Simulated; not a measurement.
# Response to strain in HfC

The parent structure is HfC in the rock salt structure (space group Fm-3m, No. 225; relaxed with 0.1 eV smearing).

```xyz
2
Lattice="0.0000 2.3035 2.3035 2.3035 0.0000 2.3035 2.3035 2.3035 0.0000" Properties=species:S:1:pos:R:3 pbc="T T T"
Hf     0.0000     0.0000     0.0000
C      2.3035     2.3035     2.3035
```

Cartesian axes are those of the cell as printed.

Strains are applied to the cell and any free atomic positions relax; under biaxial strain the out-of-plane vector relaxes too.

Method: PBEsol (PAW, no spin-orbit coupling).

Candidates:
(a) biaxial strain −0.42 %, plane normal [111], relaxed out of plane
(b) biaxial strain +1.25 %, plane normal [111], relaxed out of plane
(c) biaxial strain +0.83 %, plane normal [111], relaxed out of plane

Notes on the quantities. energy relative to the base: free energy F.

**Question.** Order them by energy relative to the base, lowest first.

**Answer.** (a) biaxial strain −0.42 %, plane normal [111], relaxed out of plane (+0.7 meV/atom), (c) biaxial strain +0.83 %, plane normal [111], relaxed out of plane (+2.8 meV/atom), (b) biaxial strain +1.25 %, plane normal [111], relaxed out of plane (+6.3 meV/atom)

Whether these cells are dynamically stable was not tested. The final runs are not spin-polarised.
